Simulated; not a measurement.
Functionals compared on H on the 1x1 (0001) surface of hexagonal WC (cut with top plane W), one in a 2x2 cell, started at the site 'hollow W-W-W', in the program (plane waves, PAW). The structure was relaxed with PBE; the other rows are single points on it, each with its references at the same level. Cutoff 420 eV (500 eV for r2SCAN).

Host crystal: hexagonal WC, a metal or without a clear band gap (PBE).

Model: 29-atom slab, 8.4 Å thick at the start under the adsorbate (thin: gaps and levels are the slab's own), 6x6x1 mesh, Fermi-Dirac 0.1 eV, dipole correction, 12 atoms held, the rest relaxed; symmetry of the start imposed; no spin, no spin-orbit, no U, no dispersion correction. At the end it is bonded to 3 W. In PBE it is, or lies within 0.03 eV of, the lowest of the starts that converged. These notes are the PBE run's. Adsorption energies are against ½ H2(g). A negative adsorption energy means that the adsorbate is more stable on the surface than in its reference.

| functional | adsorption energy (eV) | work function of the top face (eV) | change of the work function (eV) | rough cost of the single point |
|---|---|---|---|---|
| PBE | -0.89 | 4.55 | -0.35 | – |
| RPBE | -0.74 | 4.42 | -0.36 | very roughly 80 core-seconds |
| r2SCAN | -0.99 | 4.61 | -0.46 | about 2.5 core-minutes (a rough figure) |

The program is a code for electronic structure.
